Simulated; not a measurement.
Start of a relaxation of (SiC)1/(AlN)5 wurtzite (0001) superlattice on SiC (SiC held in this type, which need not be the stable form):

```xyz
12
Lattice="3.0919 0.0000 0.0000 -1.5460 2.6777 0.0000 0.0000 0.0000 15.2103" Properties=species:S:1:pos:R:3 pbc="T T T"
Si     0.0000     1.7851     0.0000
C      0.0000     1.7851     1.9080
Al     1.5459     0.8926     2.5368
N      1.5459     0.8926     4.4429
Al     0.0000     1.7851     5.0715
N      0.0000     1.7851     6.9775
Al     1.5459     0.8926     7.6061
N      1.5459     0.8926     9.5121
Al     0.0000     1.7851    10.1407
N      0.0000     1.7851    12.0467
Al     1.5459     0.8926    12.6753
N      1.5459     0.8926    14.5814
```

All values below come from PBE (plane waves to 420 eV, PAW). Scalar-relativistic, without spin–orbit coupling. Its k-point mesh 9×9×2, Fermi–Dirac width 0.01 eV.

Held fixed: cell quantities a, b, angles; free forces relaxed under 0.02 eV/Å.

Question: What does it relax into, and how much energy is released?

Answer: The energy falls by 0.645 eV, and the end has space group P3m1, which the start had and the run cannot lower.

```xyz
12
Lattice="3.0919 0.0000 0.0000 -1.5460 2.6777 0.0000 0.0000 0.0000 15.1950" Properties=species:S:1:pos:R:3 pbc="T T T"
Si     0.0000     1.7851     0.1338
C      0.0000     1.7851     1.8525
Al     1.5460     0.8926     2.5456
N      1.5460     0.8926     4.4918
Al     0.0000     1.7851     5.0588
N      0.0000     1.7851     7.0013
Al     1.5460     0.8926     7.5703
N      1.5460     0.8926     9.5127
Al     0.0000     1.7851    10.0819
N      0.0000     1.7851    12.0247
Al     1.5460     0.8926    12.5898
N      1.5460     0.8926    14.5480
```
